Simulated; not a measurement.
# A sheet of graphene (2 atoms a cell), at the in-plane lattice given

Level of theory: PBE with D3(BJ) dispersion (plane waves to 420 eV, PAW).

Model: 2-atom slab, 15x15x1 mesh, Fermi-Dirac 0.05 eV, dipole correction, all atoms relaxed; started from a hand-built sheet buckled by about 0.3 Å, which flattens on relaxation and so sets the energy released; cell held fixed, slightly stretched against graphene's own; spin-polarised (start moments in μB, atoms counted from 1: C2 1), no spin-orbit, no U. The starting moment vanished.

End structure:

```xyz
2
Lattice="2.5100 0.0000 0.0000 -1.2550 2.1737 0.0000 0.0000 0.0000 18.5000" Properties=species:S:1:pos:R:3 pbc="T T T"
C      0.0241     0.0214     8.1747
C      0.0241     1.4705     8.1749
```

```json
{
 "work_function_of_the_top_face": "4.39 eV",
 "energy_released_by_relaxation": "1.03 eV",
 "magnetic_moment_of_the_cell": "0.00 μB",
 "cost": "very roughly 4 core-minutes"
}
```
